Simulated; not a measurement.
Subject: the reaction energy. Reaction: SnO (P4/nmm) + 1/2 O2 (gas) → SnO2 (rutile). The sign is products less reactants.

SnO2 (rutile, P4₂/mnm), 6 atoms in the cell, k-point mesh 10×8×8 on the run's own vectors.
```yaml
crystal:
  lattice:
    - [0.00000, 0.00000, 3.23002]
    - [4.79349, 0.00000, 0.00000]
    - [0.00000, 4.79349, 0.00000]
  atoms:
    - { symbol: Sn, position: [0.50000, 0.50000, 0.50000] }
    - { symbol: Sn, position: [0.00000, 0.00000, 0.00000] }
    - { symbol: O, position: [0.50000, 0.19377, 0.80623] }
    - { symbol: O, position: [0.50000, 0.80623, 0.19377] }
    - { symbol: O, position: [0.00000, 0.69377, 0.69377] }
    - { symbol: O, position: [0.00000, 0.30623, 0.30623] }
```

SnO (P4/nmm), 4 atoms in the cell, k-point mesh 10×10×8 on the run's own vectors.
Space group P4/nmm, origin choice 1 (No. 129); a = 3.836 Å, b = 3.836 Å, c = 4.758 Å, α = 90.00°, β = 90.00°, γ = 90.00°

| atom | site | symmetry | x | y | z |
|---|---|---|---|---|---|
| Sn | 2c | 4mm | 0.0000 | 0.5000 | 0.2434 |
| O | 2a | -4m2 | 0.0000 | 0.0000 | 0.0000 |

An isolated O2 molecule (triplet) in a box of 11 × 11 × 13 Å.

Computed with an electronic-structure code (plane waves, PAW), its PAW set soft_1, cutoff 420 eV, 500 eV for r2SCAN. The structures are at rest with PBE+D3(BJ); other levels are single points on them. HSE06 runs on coarser k-point meshes, mended by the PBE difference between the two meshes. Neutral cells; Fermi-Dirac smearing of at most 0.05 eV in the solids, energies taken to zero width. The lattices are those relaxed with PBE+D3(BJ), so at other levels the solids can be strained, which adds to the spread. A dispersion term (D3(BJ), or D4 for r2SCAN) was computed beside these levels and is taken off wherever the name lacks it. Space groups of crystals are read within 0.01 Å. No zero-point or thermal terms. No structure search was made; lower ones may exist. Spin-orbit coupling is left out.

Problem. Estimate the value that HSE06 returns for this input.

Solution. -2.64 eV, for SnO (P4/nmm) + 1/2 O2 (gas) → SnO2 (rutile).

Problem. What do the other levels give, and how wide is the spread?

Solution. 
```json
[
 {"Method": "PBE+D3(BJ)", "value (eV)": "-2.50", "less HSE06": "0.14"},
 {"Method": "r2SCAN", "value (eV)": "-2.89", "less HSE06": "-0.25"},
 {"Method": "r2SCAN+D4", "value (eV)": "-2.98", "less HSE06": "-0.34"}
]
```

The levels shown span 0.48 eV, from r2SCAN+D4 (-2.98) to PBE+D3(BJ) (-2.50).

The program is a quantum-chemistry and plane-wave code.
